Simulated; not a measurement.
Results of r²SCAN0 (PAW) for antifluorite Na2O.

Numerical settings: plane-wave cutoff 520 eV, 8×8×8 k mesh, Fermi–Dirac smearing 0.01 eV, scalar-relativistic PAW data made under PBE.

The cell is scaled about its equilibrium volume:

```tsv
V (Å³/atom)	P (GPa)	direct gap at Γ (eV)
12.840	3.24	4.917
13.178	1.51	4.785
13.407	0.47	4.699
13.854	-1.32	4.540
14.105	-2.19	4.456
```

A straight line through the gaps at Γ against ln V gives a volume deformation potential dE_g(Γ)/d ln V of -4.9 eV: the gap at Γ widens under compression.
